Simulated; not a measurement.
**Ga(As,Sb): Ga2AsSb**

A 32-atom cell of Ga(As,Sb) started in the zinc blende structure, site fractions As 0.500, Sb 0.500, short-range order -0.08 among the nearest mixed sites (0 is random, a negative value favours unlike neighbours), space group Cm at the end.

The mixing enthalpy is taken against the end members in the zinc blende type, relaxed in the same cell and mesh.

The numbers are results of PBE (plane waves to 420 eV, PAW), not measurements. Spin–orbit coupling is left out; with elements this heavy it can move edges by tenths of an eV. Its k-point mesh 3×3×3, Fermi–Dirac width 0.01 eV.

The volume per atom is 26.75 Å³ and the As–Ga bonds (within 1.22 times the sum of covalent radii) is 2.520 Å on average, from 2.489 to 2.563 (32). The Ga–Sb bonds (within 1.22 times the sum of covalent radii) is 2.664 Å on average, from 2.649 to 2.706 (32) and the mixing enthalpy per site of the mixed sublattice comes out as 43 meV. The departure of the mean lattice parameter from Vegard's line is under 0.15 %, inside the noise of the relaxations and the PBE gap over the mesh and listed points off it is closed or nearly so.

```
CELL_PARAMETERS angstrom
     -5.98082     5.98483     5.98228
      5.98483    -5.98082     5.98228
      5.97748     5.97748    -5.97827
ATOMIC_POSITIONS crystal
  Ga 0.99642 0.25872 0.74787
  Ga 0.99121 0.49121 0.48589
  Ga 0.99780 0.73372 0.23666
  Ga 0.26340 0.01333 0.76647
  Ga 0.98913 0.98623 0.00004
  Ga 0.23677 0.25325 0.50003
  Ga 0.23372 0.49780 0.23666
  Ga 0.51333 0.76340 0.76647
  Ga 0.23888 0.73888 0.00052
  Ga 0.51855 0.01855 0.51554
  Ga 0.51031 0.26094 0.25011
  Ga 0.75872 0.49642 0.74787
  Ga 0.48623 0.48913 0.00004
  Ga 0.75325 0.73677 0.50003
  Ga 0.76094 0.01031 0.25011
  Ga 0.75226 0.25226 0.99899
  As 0.24120 0.49548 0.99558
  Sb 0.24730 0.74730 0.75012
  Sb 0.25018 0.00034 0.50012
  As 0.50785 0.25528 0.00455
  Sb 0.24672 0.24969 0.24642
  Sb 0.50276 0.49995 0.75306
  Sb 0.50034 0.75018 0.50012
  As 0.75528 0.00785 0.00455
  Sb 0.50225 0.00225 0.24917
  As 0.75785 0.25785 0.75733
  As 0.75399 0.49522 0.49916
  As 0.99548 0.74120 0.99558
  Sb 0.74969 0.74672 0.24642
  Sb 0.99995 0.00276 0.75306
  As 0.99522 0.25399 0.49916
  As 0.99302 0.49302 0.24234
```
